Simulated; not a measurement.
System: cubic perovskite TlCdF₃. Method: r²SCAN+rVV10 (plane waves, PAW).

Numerical settings: plane-wave cutoff 560 eV, 8×8×8 k mesh, Fermi–Dirac smearing 0.01 eV, scalar-relativistic PAW data made under PBE.

Results at a series of volumes:

| V (Å³/atom) | E − E_lowest (meV/atom) | P (GPa) |
|---|---|---|
| 15.833 | 15.75 | 5.31 |
| 16.170 | 6.71 | 3.32 |
| 16.507 | 1.61 | 1.56 |
| 16.844 | 0.00 | 0.00 |
| 17.181 | 1.50 | -1.40 |
| 17.518 | 5.76 | -2.63 |
| 17.854 | 12.48 | -3.73 |

Question: Estimate the bulk modulus from the pressures at 16.507 and 17.181 Å³/atom, and compare it with a fit to all energies.

Answer: B = −V dP/dV. Between V = 16.507 and 17.181 Å³/atom, dP/dV = (-1.40 − (1.56))/(17.181 − 16.507) = -4.39 GPa per Å³/atom; at the midpoint 16.844 Å³/atom this gives B ≈ 74.0 GPa. The third-order Birch–Murnaghan fit gives V0 = 16.843 Å³/atom, B0 = 73.8 GPa, B′ = 4.9, which lies within 1 % of that estimate.

Spin–orbit coupling is not included; it can shift volumes and moduli of such heavy elements.

Computed values are for the static lattice.

The result took roughly 120 core-seconds.
